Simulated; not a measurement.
The parent structure is P (space group I4_132, No. 214; a = 6.1157 Å; a hypothetical phase, not in the database extracts checked; relaxed with 0.1 eV smearing). Axes: x, y, z lie along the cube axes.

Calculations: unnamed code, PBE, PAW, cutoff 420 eV, no spin-orbit coupling.

Before the change:

The pressure comes out as 0.0 GPa and the shortest interatomic distance comes out as 2.162 Å.

It is then changed as follows: uniaxial strain ε_yy = +1.98 %, all other strain components held at zero; the atoms relax in the strained cell.

### Question
Predict the new pressure.

### Answer
The pressure (mean of the normal stresses, compression positive) goes from zero to -0.6 GPa.

### Question
What does the calculation give for the energy relative to the base after the change?

### Answer
The energy increases by 1.3 meV/atom.

### Question
What happens to the shortest interatomic distance?

### Answer
The shortest interatomic distance increases by 0.0124 Å to 2.175 Å.

Stability against distortions was not tested.
